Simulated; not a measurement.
This concerns the surface energy of the Ru(0001) slab, the mean of its two faces. Reaction: 4 Ru (hcp) → cell A.

A: a slab of Ru (hcp, P6₃/mmc) cut along (0001), 4 atoms, hexagonal cell of 2.72 Å (6.4 Å²), symmetry P-3m1 within 0.02 Å, 6.3 Å thick under 16 Å of vacuum, in-plane vectors held at the crystal's; planes from bottom to top: Ru × 4; all atoms within 0.5 Å of the crystal's sites, in a cell too small to show a reconstruction; spin state with PBE: run without spin.

Setting: static, neutral cells (PAW) whose structures rest at the PBE level. The program runs with its PAW set soft_1. Other levels take these structures. The lattices are those relaxed with PBE, so at other levels the solids can be strained, which adds to the spread. The PBE and r2SCAN runs included a dispersion term (D3(BJ) and D4), which is taken off here; the other levels were run without one.

Measured surface energy, not of this face alone: 3.04 J/m² (estimated from liquid surface tension; average face; as tabulated in arXiv:1906.07467). It is no value for one ideal face, so it sets the scale and ranks no level.

What do the levels (PBE, LDA, PBEsol, RPBE, r2SCAN) give beside the measured value?


```tsv
Level	computed (J/m²)	computed less measured
PBE	2.65	-0.39
LDA	3.22	0.18
PBEsol	3.06	0.02
RPBE	2.42	-0.62
r2SCAN	2.86	-0.18
```

The levels shown span 0.80 J/m², from RPBE (2.42) to LDA (3.22).
